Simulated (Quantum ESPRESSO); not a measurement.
## Quick settings and what they miss: SiC (P6_3mc, 4 atoms in the cell)

Self-consistent single point.

```yaml
crystal:
  lattice:
    - [3.07351, 0.00000, 0.00000]
    - [-1.53676, 2.66174, 0.00000]
    - [0.00000, 0.00000, 5.04525]
  atoms:
    - { symbol: Si, position: [0.33333, 0.66667, 0.49960] }
    - { symbol: Si, position: [0.66667, 0.33333, 0.99960] }
    - { symbol: C, position: [0.33333, 0.66667, 0.87540] }
    - { symbol: C, position: [0.66667, 0.33333, 0.37540] }
```

Method of the run: PBEsol, GBRV 1.5 ultrasoft (PBESOL) pseudopotentials (plane waves; Quantum ESPRESSO 7.5).

Base settings: ecutwfc = 40 Ry; ecutrho = 200 Ry; occupations = fixed; potentials = {Si: si_pbesol_v1.uspp.F.UPF, C: c_pbesol_v1.2.uspp.F.UPF}; K_POINTS = automatic 12 12 7 0 0 0; nbnd = 12; conv_thr = 1e-11 Ry.

Tight run (finer mesh or higher cutoff; not a proven limit): ecutwfc: 40 Ry → 56 Ry; ecutrho: 200 Ry → 280 Ry; conv_thr: 1e-11 Ry → 7.3e-11 Ry; K_POINTS: automatic 12 12 7 0 0 0 → automatic 17 17 10 0 0 0. It gave top of the valence band (on the code's own zero) 9.58 eV; gap on the k-point mesh 2.18 eV; pressure 0.49 GPa; largest force (vector length) 0.003 eV/Å.

Quick runs, as changes from the base:
- A: the base itself
- B: ecutwfc: 40 Ry → 20 Ry; ecutrho: 200 Ry → 100 Ry; occupations: fixed → smearing; nbnd: 12 → default; K_POINTS: automatic 12 12 7 0 0 0 → automatic 8 8 8 0 0 0; smearing: default → methfessel-paxton; degauss: default → 0.0147 Ry
- C: ecutwfc: 40 Ry → 20 Ry; ecutrho: 200 Ry → 100 Ry; occupations: fixed → smearing; nbnd: 12 → default; pseudopotentials: {Si: si_pbesol_v1.uspp.F.UPF, C: c_pbesol_v1.2.uspp.F.UPF} → {Si: si_lda_v1.uspp.F.UPF, C: c_lda_v1.2.uspp.F.UPF}; K_POINTS: automatic 12 12 7 0 0 0 → automatic 2 2 2 0 0 0; smearing: default → gaussian; degauss: default → 0.019992 Ry [LDA (PZ)]
- D: ecutwfc: 40 Ry → 32 Ry; ecutrho: 200 Ry → 160 Ry; K_POINTS: automatic 12 12 7 0 0 0 → automatic 2 2 2 0 0 0
- E: K_POINTS: automatic 12 12 7 0 0 0 → automatic 4 4 4 0 0 0
- F: ecutwfc: 40 Ry → 28 Ry; ecutrho: 200 Ry → 140 Ry; occupations: fixed → smearing; nbnd: 12 → default; K_POINTS: automatic 12 12 7 0 0 0 → automatic 4 4 4 1 1 1; smearing: default → gaussian; degauss: default → 0.0147 Ry

Dashes: energy of C, another energy zero.

Gaps are read on each run's own mesh, which may miss the band edges.

† marks runs with another functional, U, potentials or spin treatment: their distance from the tight run is not a convergence error alone.

The count of work is k-points × plane waves × bands × iterations; it is no time. 

The starting cell comes from a database of computed structures (which also holds hypothetical and non-ambient phases and stackings), without a prior relaxation at this level.

```
run  energy less tight (meV/atom)  pressure less tight (GPa)  largest miss in a force vector (eV/Å)  gap on the mesh less tight (eV)  count of work / tight
---  ----------------------------  -------------------------  -------------------------------------  -------------------------------  ---------------------
A                             2.4                      -0.13                                  0.000                           -0.058                   0.28
B                            77.5                      -6.10                                  0.000                            0.162                  0.061
C†                              –                      -8.50                                  0.429                            0.197                 0.0054
D                           613.9                       2.79                                  0.417                            0.233                  0.011
E                            36.2                       0.01                                  0.049                            0.456                  0.041
F                            -4.7                      -0.07                                  0.016                            0.758                  0.026
```

The base run finds a smaller gap than the tight one, whose mesh may miss a band edge.

Among the runs at the tight run's level, the energy misses run from 2.4 to 613.9 meV/atom.

Left out of this page: 1 run of the series outside the window shown, repeating another row's setting, or not comparable.
